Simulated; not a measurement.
Start of a relaxation of (AlP)7/(BeSe)7 zinc blende (110) superlattice on AlP:

```xyz
28
Lattice="3.8952 0.0000 0.0000 0.0000 5.5074 0.0000 0.0000 0.0000 25.8781" Properties=species:S:1:pos:R:3 pbc="T T T"
Al     0.0000     0.0000     0.0000
P      1.9476     1.3769     0.0000
Al     1.9476     2.7537     1.9476
P      0.0000     4.1306     1.9476
Al     0.0000     0.0000     3.8952
P      1.9476     1.3769     3.8952
Al     1.9476     2.7537     5.8427
P      0.0000     4.1306     5.8427
Al     0.0000     0.0000     7.7903
P      1.9476     1.3769     7.7903
Al     1.9476     2.7537     9.7379
P      0.0000     4.1306     9.7379
Al     0.0000     0.0000    11.6855
P      1.9476     1.3769    11.6855
Be     1.9476     2.7537    13.5340
Se     0.0000     4.1306    13.5340
Be     0.0000     0.0000    15.2832
Se     1.9476     1.3769    15.2832
Be     1.9476     2.7537    17.0325
Se     0.0000     4.1306    17.0325
Be     0.0000     0.0000    18.7818
Se     1.9476     1.3769    18.7818
Be     1.9476     2.7537    20.5311
Se     0.0000     4.1306    20.5311
Be     0.0000     0.0000    22.2804
Se     1.9476     1.3769    22.2804
Be     1.9476     2.7537    24.0297
Se     0.0000     4.1306    24.0297
```

Computed with PBE (plane waves to 420 eV, PAW). No spin–orbit coupling. Its k-point mesh 6×5×1, Fermi–Dirac width 0.01 eV.

Held fixed: cell quantities a, b, angles; free forces relaxed under 0.02 eV/Å.

**Question.** What does it relax into, and how much energy is released?

**Answer.** The energy falls by 0.517 eV, and the end has space group Pmm2, which the start had and the run cannot lower.

```xyz
28
Lattice="3.8952 0.0000 0.0000 0.0000 5.5074 0.0000 0.0000 0.0000 26.1478" Properties=species:S:1:pos:R:3 pbc="T T T"
Al     0.0000     0.0906     0.1216
P      1.9476     1.4581     0.0054
Al     1.9476     2.7830     1.9898
P      0.0000     4.1683     2.0172
Al     0.0000     0.0417     3.9611
P      1.9476     1.4197     3.9519
Al     1.9476     2.7931     5.9036
P      0.0000     4.1699     5.9036
Al     0.0000     0.0417     7.8461
P      1.9476     1.4197     7.8554
Al     1.9476     2.7830     9.8175
P      0.0000     4.1683     9.7900
Al     0.0000     0.0906    11.6856
P      1.9476     1.4581    11.8019
Be     1.9476     2.6981    13.5699
Se     0.0000     4.0484    13.6444
Be     0.0000    -0.0253    15.4088
Se     1.9476     1.3194    15.3908
Be     1.9476     2.7153    17.1837
Se     0.0000     4.0735    17.1890
Be     0.0000    -0.0368    18.9775
Se     1.9476     1.3204    18.9775
Be     1.9476     2.7153    20.7714
Se     0.0000     4.0735    20.7661
Be     0.0000    -0.0253    22.5462
Se     1.9476     1.3194    22.5643
Be     1.9476     2.6981    24.3851
Se     0.0000     4.0484    24.3106
```
